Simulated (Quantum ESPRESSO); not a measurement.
Quantum ESPRESSO run on ScAl (Pm-3m, 2 atoms in the cell): zone-centre phonon calculation.

Computed with LDA (PW92), PseudoDojo standard norm-conserving (LDA) pseudopotentials (plane waves; Quantum ESPRESSO 7.5).

```yaml
crystal:
  lattice:
    - [3.38046, 0.00000, 0.00000]
    - [0.00000, 3.38046, 0.00000]
    - [0.00000, 0.00000, 3.38046]
  atoms:
    - { symbol: Sc, position: [0.50000, 0.50000, 0.50000] }
    - { symbol: Al, position: [0.00000, 0.00000, 0.00000] }
```

Reference input (self-consistent single point, DFT, LDA (PW92), plane waves, PseudoDojo standard norm-conserving (LDA) pseudopotentials): ecutwfc = 80 Ry; occupations = smearing; smearing = fermi-dirac; degauss = 0.0073499 Ry; potentials = {Sc: Sc.upf, Al: Al.upf}; K_POINTS = automatic 10 10 10 0 0 0; conv_thr = 1e-10 Ry; mixing_beta = 0.4. This run's input differs from it in these lines:

```diff
@@ -19,3 +19,3 @@
 &ELECTRONS
- conv_thr = 1.0d-10
+ conv_thr = 7.3e-13
  mixing_beta = 0.4
```

Step 2 (ph.x):

```fortran
phonons at the zone centre
&INPUTPH
 prefix = 'run'
 outdir = './out'
 tr2_ph = 1.0d-14
 fildyn = 'dyn.G'
/
0.0 0.0 0.0
```

Step 3 (dynmat.x):

```fortran
&INPUT
 fildyn = 'dyn.G'
 asr = 'crystal'
/
```

Output, abridged:

Output of step 1:

```
     Self-consistent Calculation

     iteration #  1     ecut=    80.00 Ry     beta= 0.40

---- Real-time Memory Report at c_bands before calling an iterative solver
            82 MiB given to the printing process from OS
            49 MiB allocation reported by mallinfo(arena+hblkhd)
------------------

     Threshold (ethr) on eigenvalues was too large:
     Diagonalizing with lowered threshold

---- Real-time Memory Report at c_bands before calling an iterative solver
            85 MiB given to the printing process from OS
            50 MiB allocation reported by mallinfo(arena+hblkhd)
------------------

   [... lines left out ...]

---- Real-time Memory Report at c_bands before calling an iterative solver
            95 MiB given to the printing process from OS
            63 MiB allocation reported by mallinfo(arena+hblkhd)
------------------

     total energy              =    -101.52352199 Ry
     estimated scf accuracy    <          2.6E-12 Ry

     iteration # 16     ecut=    80.00 Ry     beta= 0.40

---- Real-time Memory Report at c_bands before calling an iterative solver
            95 MiB given to the printing process from OS
            63 MiB allocation reported by mallinfo(arena+hblkhd)
------------------
     End of self-consistent calculation

     the Fermi energy is     9.2370 ev

!    total energy              =    -101.52352199 Ry
     estimated scf accuracy    <          1.8E-13 Ry
     smearing contrib. (-TS)   =      -0.00229715 Ry
     internal energy E=F+TS    =    -101.52122484 Ry

     convergence has been achieved in  16 iterations

     Forces acting on atoms (cartesian axes, Ry/au):

     atom    1 type  1   force =     0.00000000    0.00000000    0.00000000
     atom    2 type  2   force =     0.00000000    0.00000000    0.00000000

     Total force =     0.000000     Total SCF correction =     0.000000

          total   stress  (Ry/bohr**3)                   (kbar)     P=      -50.12
  -0.00034073   0.00000000   0.00000000          -50.12        0.00        0.00
   0.00000000  -0.00034073   0.00000000            0.00      -50.12        0.00
   0.00000000   0.00000000  -0.00034073            0.00        0.00      -50.12

   JOB DONE.
```

Output of step 2:

```
     Reading xml data from directory:

     ./out/run.save/

     G-vector sticks info
     --------------------
     sticks:   dense  smooth     PW     G-vecs:    dense   smooth      PW
     Sum        1041    1041    305                25269    25269    4139

     Reading collected, re-writing distributed wavefunctions in ./out/

     Number and degeneracy of irreps per q-point
       N         xq(1)         xq(2)         xq(3)   N irreps
       1   0.000000000   0.000000000   0.000000000       2
        3   3

     Calculation of q =    0.0000000   0.0000000   0.0000000

     phonons at the zone centre

     bravais-lattice index     =            0
     lattice parameter (alat)  =       6.3881  a.u.
     unit-cell volume          =     260.6900 (a.u.)^3
   [... lines left out ...]
     Using radial grid of 1622 points,  6 beta functions with:

     ./Al.upf
     Pseudo is Norm-conserving + core correction, Zval =  3.0
     Using radial grid of 1854 points,  6 beta functions with:

     Mode symmetry, O_h (m-3m)  point group:

     Atomic displacements:
     There are    2 irreducible representations

     Representation     1      3 modes -  To be done

     Representation     2      3 modes -  To be done

     Alpha used in Ewald sum =   2.8000
     Representation #   1 modes #   1   2   3

     Self-consistent Calculation

      iter #   1   av.it.:   4.9
      thresh= 1.000E-02 alpha_mix =  0.700 |ddv_scf|^2 =  9.143E-09

      iter #   2   av.it.:  13.6
      thresh= 9.562E-06 alpha_mix =  0.700 |ddv_scf|^2 =  1.257E-09

   [... 3 blocks of this kind left out ...]

      iter #   6   av.it.:  13.9
      thresh= 1.452E-08 alpha_mix =  0.700 |ddv_scf|^2 =  7.872E-17
     End of self-consistent calculation

     Convergence has been achieved

     Representation #   2 modes #   4   5   6

     Self-consistent Calculation

      iter #   1   av.it.:   8.4
      thresh= 1.000E-02 alpha_mix =  0.700 |ddv_scf|^2 =  2.258E-06

      iter #   2   av.it.:  13.5
      thresh= 1.503E-04 alpha_mix =  0.700 |ddv_scf|^2 =  5.160E-07

   [... 3 blocks of this kind left out ...]

      iter #   6   av.it.:  13.9
      thresh= 8.937E-08 alpha_mix =  0.700 |ddv_scf|^2 =  9.463E-16

     End of self-consistent calculation

     Convergence has been achieved

     Number of q in the star =    1
     List of q in the star:
          1   0.000000000   0.000000000   0.000000000

     Diagonalizing the dynamical matrix

     q = (    0.000000000   0.000000000   0.000000000 )

 **************************************************************************
   [... lines left out ...]
     freq (    3) =       0.333513 [THz] =      11.124806 [cm-1]
     freq (    4) =       7.940064 [THz] =     264.852042 [cm-1]
     freq (    5) =       7.940064 [THz] =     264.852042 [cm-1]
     freq (    6) =       7.940064 [THz] =     264.852042 [cm-1]
 **************************************************************************

     Mode symmetry, O_h (m-3m)  point group:

     freq (   1-   3) =         11.1  [cm-1]   --> T_1u G_15  G_4- I
     freq (   4-   6) =        264.9  [cm-1]   --> T_1u G_15  G_4- I
   JOB DONE.
```

Output of step 3:

```
     diagonalizing the dynamical matrix ...

 q =      0.00000000     0.00000000     0.00000000
 **************************************************************************
     freq (    1) =       0.000000 [THz] =       0.000003 [cm-1]
 (  0.588162  -0.000000     0.162655   0.000000     0.357223  -0.000000   )
 (  0.588162  -0.000000     0.162655   0.000000     0.357223  -0.000000   )
     freq (    2) =       0.000000 [THz] =       0.000003 [cm-1]
 (  0.350238   0.000000     0.073036   0.000000    -0.609917   0.000000   )
 (  0.350238   0.000000     0.073036   0.000000    -0.609917   0.000000   )
     freq (    3) =       0.000000 [THz] =       0.000004 [cm-1]
 ( -0.177196   0.000000     0.684258   0.000000    -0.019815   0.000000   )
 ( -0.177196   0.000000     0.684258   0.000000    -0.019815   0.000000   )
     freq (    4) =       7.941776 [THz] =     264.909127 [cm-1]
 ( -0.146174   0.000000     0.493411  -0.000000    -0.000000   0.000000   )
 (  0.243551   0.000000    -0.822108   0.000000     0.000000   0.000000   )
     freq (    5) =       7.941776 [THz] =     264.909127 [cm-1]
 (  0.000000   0.000000     0.000000   0.000000    -0.514607   0.000000   )
 (  0.000000   0.000000
     Polarizability (A^3 units)
     multiply by 1.000000 for Clausius-Mossotti correction
         0.000000    0.000000    0.000000
         0.000000    0.000000    0.000000
         0.000000    0.000000    0.000000

     IR activities are in (D/A)^2/amu units

# mode   [cm-1]    [THz]      IR
    1      0.00    0.0000    0.0000
    2      0.00    0.0000    0.0000
    3      0.00    0.0000    0.0000
    4    264.91    7.9418    0.0000
    5    264.91    7.9418    0.0000
    6    264.91    7.9418    0.0000

   JOB DONE.
```

The run converged in 16 iterations. The zeros under polarizability and IR activities are placeholders, not results: no effective charges or dielectric response were computed for this metal.

Summary of the result:
- Free energy E − TS = -1381.2979 eV
- Fermi level (on the code's own zero) = 9.24 eV
- Pressure = -5.01 GPa
- Zone-centre frequencies (cm⁻¹; negative means imaginary) = 0, 0, 0, 265, 265, 265

The starting cell comes from a database of computed structures (which also holds hypothetical and non-ambient phases and stackings), without a prior relaxation at this level. Its lattice was rescaled by up to half a per cent. With a pressure of about -5 GPa the cell is away from its equilibrium volume at this level.
